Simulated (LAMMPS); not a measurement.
Consider a symmetric tilt boundary about [1-10] in Cu (fcc), boundary plane (115) of one grain on (-1-15) of the other (0 K).

All values are model results, not measurements: classical force field (static), pair style eam, the elements' _smf7.eam files (smf7), run in LAMMPS.

The boundary energy (lowest found) is 0.663 J/m² and the excess volume is 0.23 Å. The Σ is 27 and the rotation about the axis is 31.59 °. The disorientation (full cubic symmetry) comes out as 31.59 °, the largest excess energy of an atom is 0.12 eV and the lattice constant at 0 K comes out as 3.615 Å. The cost is around 40 core-seconds (rough).

Potential: the _smf7.eam files of the LAMMPS distribution; the Cu file's header cites Foiles, Phys Rev B 32, 7685 (1985).
